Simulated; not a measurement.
Method: PBE (plane waves to 420 eV, PAW).

Host crystal: monoclinic HfO2, with a band gap (PBE, scalar-relativistic without spin-orbit coupling).

Planar average of the electrostatic potential across the slab, in eV from the highest filled level, for La on a Hf site (surface) in a 2x1 cell of the 1x1 (100) surface of monoclinic HfO2 (cut with top plane 2 O):

(z (Å), V (eV)): (5.34, 7.22); (5.64, 7.22); (5.94, 7.22); (6.23, 7.22); (6.53, 7.22); (6.83, 7.22); (7.13, 7.22); (7.42, 7.21); (7.72, 7.19); (8.02, 7.15); (8.31, 7.02); (8.61, 6.67); (8.91, 5.65); (9.20, 2.45); (9.50, -0.78); (9.80, -3.02); (10.09, -4.56); (10.39, -5.43); (10.69, -6.23); (10.98, -7.49); (11.28, -6.81); (11.58, -5.69); (11.88, -5.69); (12.17, -6.80); (12.47, -7.69); (12.77, -6.57); (13.06, -5.76); (13.36, -4.67); (13.66, -3.15); (13.95, -1.79); (14.25, -1.77); (14.55, -1.79); (14.84, -3.14); (15.14, -4.63); (15.44, -5.68); (15.73, -6.45); (16.03, -7.30); (16.33, -6.59); (16.63, -5.81); (16.92, -5.86); (17.22, -6.40); (17.52, -6.73); (17.81, -6.16); (18.11, -5.88); (18.41, -4.83); (18.70, -3.85); (19.00, -2.50); (19.30, 0.34); (19.59, 3.63); (19.89, 5.66); (20.19, 6.33); (20.48, 6.56); (20.78, 6.65); (21.08, 6.68); (21.38, 6.70); (21.67, 6.70); (21.97, 6.70); (22.27, 6.70); (22.56, 6.70); (22.86, 6.70); (23.16, 6.70); (23.45, 6.70)

Model: 48-atom slab, 9.3 Å thick at the start (thin: gaps and levels are the slab's own), 2x4x1 mesh, Fermi-Dirac 0.01 eV, dipole correction, 4 atoms held, the rest relaxed; no symmetry held; spin-polarised, ending with about 1.0 μB a cell; orders that need a larger cell were not tried, no spin-orbit, no U.

The surface cell has an area of 55.79 Å². What dipole along the normal does the step between the two vacuum levels imply?

the top vacuum level lies 0.52 eV below the bottom one; p = −ε₀ A ΔV (ε₀ = 0.005526 e/(V·Å)) gives 0.16 e·Å a cell.
